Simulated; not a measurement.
Consider Cu3Au in the Cu3Au type structure (space group Pm-3m, No. 221; a = 3.7808 Å; relaxed with 0.1 eV smearing). Axes: x, y, z lie along the cube axes.

Level of theory: PBE, scalar-relativistic without spin-orbit coupling.

Strains are applied to the cell and any free atomic positions relax.

One change was made to it. Results:

| quantity | base | after |
|---|---|---|
| energy relative to the base (free energy F) | 0 meV/atom | +28 meV/atom |
| pressure | 0.0 GPa | -8.4 GPa |

Task: Which change produced these results?
A) uniaxial strain ε_yy = +3.63 %
B) isotropic strain +0.98 %
C) isotropic strain −2.72 %
D) isotropic strain +2.41 %

Result: D, isotropic strain +2.41 %. For comparison, the energy relative to the base in the other runs: uniaxial strain ε_yy = +3.63 % gives +9.3 meV/atom; isotropic strain −2.72 % gives +45 meV/atom; isotropic strain +0.98 % gives +4.9 meV/atom.

Whether these cells are dynamically stable was not tested. All final runs are without spin polarisation.
